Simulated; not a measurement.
Consider this model of liquid or glassy (it is in mid-quench) Si40O20. The frame is taken from the quench, at a set temperature of 1440 K (mean kinetic temperature of the ramp that ends there 1726 K), run with the CHGNet potential and a short-range wall. O atoms were pushed apart under 1.9 Å during the dynamics, to hinder bonds among them. The volume is set by the preparation, not predicted. It is a model cell: composition and starting density were chosen by hand, and all elements were melted together. Formal charges leave 120 electrons over. Levels lie close to the Fermi energy in this frame, and no moments were tried. The stretch lasted under a few ps.

```xyz
60
Lattice="10.3053 0.0000 0.0000 0.0000 10.3053 0.0000 0.0000 0.0000 10.3053" Properties=species:S:1:pos:R:3 pbc="T T T"
Si     7.9197     8.5298     7.3688
Si     1.7024     2.4186     5.3783
Si     0.0560     9.8416     3.7214
Si     1.1002    10.0146     7.3657
Si     6.4869     7.1063     5.4305
Si     8.2184     6.3129     6.6140
Si     3.3239     3.5426     3.4487
Si     3.6102     8.1448     3.6743
Si     8.1318     9.6150     1.9996
Si     5.5510     4.0298     7.0780
Si     3.3397     1.0823     4.2275
Si     6.7897     1.0659     9.2988
Si     1.1283     7.0778     5.0275
Si     7.6195     8.5413     9.7789
Si     8.3708     5.9860     4.2075
Si     5.3405     4.2425     9.2987
Si     1.5091     9.2355    10.0131
Si     4.8179     5.2591     5.1339
Si     8.1033     3.4423     3.7578
Si     2.8481     7.8832     1.0241
Si     1.1179     6.2326     1.7810
Si     0.2691     3.4023     2.1647
Si     3.4347     4.1664     0.1396
Si     3.8664     2.1269     6.5158
Si     3.6176     1.2664     1.9485
Si     5.2116     8.5763     6.8930
Si     9.6859     5.2967     0.4221
Si     2.3770     7.5667     8.2819
Si     0.2061     3.2460     9.5366
Si     4.9249     9.9907     5.0680
Si     8.2088     1.4960     6.3694
Si     0.1431     0.7832     5.5516
Si     6.3611     1.0624     1.6231
Si     7.9681     4.3591     7.3394
Si     4.1064     6.1512     1.0955
Si     2.2192     1.2325     9.3286
Si     0.1942     5.4492     3.7882
Si     6.4692     5.6638     0.3100
Si     6.6826     0.9416     4.2933
Si     1.9189     4.5980     8.7845
O      7.4807     1.1114     7.8742
O      2.9932     1.8424     7.8308
O      8.7093     8.8831     0.5886
O      4.0082     7.9784     7.6117
O      9.9663     2.7970     0.8268
O      6.6137     2.5750     3.6179
O      0.1661     8.1988     4.6288
O      8.0918     5.7398     0.7564
O      8.8010     3.5698     8.5948
O      6.3220     9.6004     9.4627
O      1.3889     8.4744     6.8951
O      5.5580     5.9903     1.8740
O      9.3570     2.6148     3.4693
O      2.6730     7.2643     4.9069
O      4.8417     0.3817     1.5994
O      0.6699     1.8264     9.3182
O      2.9675     2.0091     0.4276
O      2.1183     5.9744     8.0622
O      6.6419     7.0549     9.6270
O      8.4977     3.1193     6.3184
```

Level of theory: PBE, scalar-relativistic without spin-orbit coupling (plane waves to 420 eV, PAW). Sampling: the zone centre alone; Fermi-Dirac width 0.1 eV; no spin polarisation. One k-point is coarse where levels lie close to the Fermi energy, as here: forces can move by some tenths of an eV/Å on a denser mesh.

Question: What static pressure (without the ions' kinetic part) does the frame have on this sampling and cutoff?

Answer: 1.68 GPa

Question: What forces act on the atoms?

Answer: 
| atom | Fx | Fy | Fz |
|---|---|---|---|
| Si1 | -0.21 | 0.11 | -0.29 |
| Si2 | 1.83 | 1.59 | -1.35 |
| Si3 | -0.13 | -2.52 | -1.17 |
| Si4 | -0.66 | -0.31 | 0.82 |
| Si5 | -1.32 | -0.22 | -1.35 |
| Si6 | 1.91 | 2.35 | -0.40 |
| Si7 | -0.38 | -0.02 | 0.26 |
| Si8 | -0.43 | -0.38 | 0.29 |
| Si9 | 0.18 | 0.81 | 1.51 |
| Si10 | -0.15 | -0.36 | -0.81 |
| Si11 | -1.55 | 0.72 | 0.03 |
| Si12 | -2.07 | -0.98 | 1.30 |
| Si13 | -0.44 | -1.35 | 1.54 |
| Si14 | -3.21 | -2.32 | -4.02 |
| Si15 | -1.81 | -0.45 | 0.26 |
| Si16 | -0.11 | -0.88 | 0.40 |
| Si17 | -0.13 | 0.81 | -0.89 |
| Si18 | 0.05 | 0.06 | -0.29 |
| Si19 | -4.10 | 2.75 | 1.57 |
| Si20 | -1.38 | 0.90 | 1.75 |
| Si21 | 0.62 | 0.21 | -0.49 |
| Si22 | 0.95 | 0.83 | 3.23 |
| Si23 | -0.22 | -0.42 | 0.73 |
| Si24 | 0.93 | 0.63 | -0.91 |
| Si25 | -4.15 | 2.82 | -0.22 |
| Si26 | 4.23 | 0.77 | -1.52 |
| Si27 | -0.16 | 1.12 | 0.31 |
| Si28 | 1.06 | 3.34 | -1.32 |
| Si29 | -5.51 | 6.14 | -0.29 |
| Si30 | -0.44 | -0.48 | 0.01 |
| Si31 | -0.08 | -1.03 | -0.59 |
| Si32 | -1.92 | 0.33 | 1.36 |
| Si33 | 2.38 | -0.66 | 0.02 |
| Si34 | 0.18 | -4.62 | 2.01 |
| Si35 | -0.18 | -1.86 | 0.73 |
| Si36 | 1.21 | -1.84 | -0.61 |
| Si37 | 1.12 | -1.18 | -0.39 |
| Si38 | 1.70 | 2.42 | 0.78 |
| Si39 | 1.53 | 0.38 | 0.01 |
| Si40 | 0.01 | -3.04 | 1.30 |
| O41 | 1.50 | 0.04 | -1.93 |
| O42 | -1.13 | -1.03 | 4.03 |
| O43 | 0.53 | -0.22 | 1.01 |
| O44 | -4.87 | -2.11 | 2.74 |
| O45 | -1.29 | -0.80 | -1.18 |
| O46 | 1.19 | 1.04 | 1.20 |
| O47 | -2.40 | 4.43 | -2.27 |
| O48 | 0.81 | -1.43 | 0.51 |
| O49 | 1.41 | 0.44 | 1.60 |
| O50 | 1.44 | 2.01 | 0.93 |
| O51 | 1.57 | -2.68 | 1.09 |
| O52 | 1.37 | -0.20 | -2.25 |
| O53 | 3.09 | -1.84 | -1.99 |
| O54 | 3.14 | 1.19 | -1.35 |
| O55 | 2.02 | -1.91 | -1.32 |
| O56 | 2.29 | -4.68 | -2.06 |
| O57 | 0.39 | -0.26 | -0.19 |
| O58 | -0.20 | 2.52 | -1.46 |
| O59 | 0.38 | 1.06 | 1.51 |
| O60 | -0.38 | 0.27 | -1.93 |
(forces in eV/Å)
